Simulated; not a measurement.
Consider Rh in the fcc (Cu type) structure (space group Fm-3m, No. 225; a = 3.830 Å). Axes: x, y, z lie along the cube axes.

Modification: a pure shear with ε_xy = ε_yx = 0.0086; the atoms relax in the strained cell.

Levels (PAW): PBE (420 eV, no spin-orbit coupling); r2SCAN (500 eV, no SOC).

The geometry is relaxed with PBE.

```
Property       Result
------------  -------
PBE pressure  0.1 GPa
```

### Question
Predict the pressure from r2SCAN.

### Answer
The pressure decreases by 6.3 GPa (0.1 GPa → -6.2 GPa).

Single points use the geometry relaxed with PBE. Their cutoffs differ, which shifts pressures a little. No phonon test of stability was made. The final runs are not spin-polarised.
